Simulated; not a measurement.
Structures of equal composition on the (111) surface of germanium: P on one of 1 atoms of the third shell, no caps; P on one of 1 surface atoms, no caps; P on one of 1 atoms under the surface, no caps. The slabs share one bottom face, and each structure is named by its start. These are constructed structures in small cells; real faces may alloy, dewet or reconstruct in larger ones, and not all known structures of the face are among them. Slabs of eight atomic layers (Ge and P) with H below, the two middle layers held fixed; Fermi-Dirac smearing of 0.025 eV. Bottom of the slabs: built like the top, H on every dangling bond, free. Relaxed from the named starts with such symmetry as they have, on meshes of like density; energies extrapolated to zero smearing; no spin-orbit coupling, no U. Spin-polarised runs, if any, are marked in brackets, and their order is one that fits the cell; the others ran without spin.

Method: PBE (plane waves to 420 eV, PAW).

Problem. Order them by energy per 1x1 cell (lowest first) at the level PBE.

Solution. P on one of 1 atoms under the surface, no caps (0.000 eV, a narrow gap of 0.16 eV by band count), P on one of 1 surface atoms, no caps (0.072 eV, no gap over 0.04 eV on the mesh), P on one of 1 atoms of the third shell, no caps (0.699 eV, no gap over 0.04 eV on the mesh)
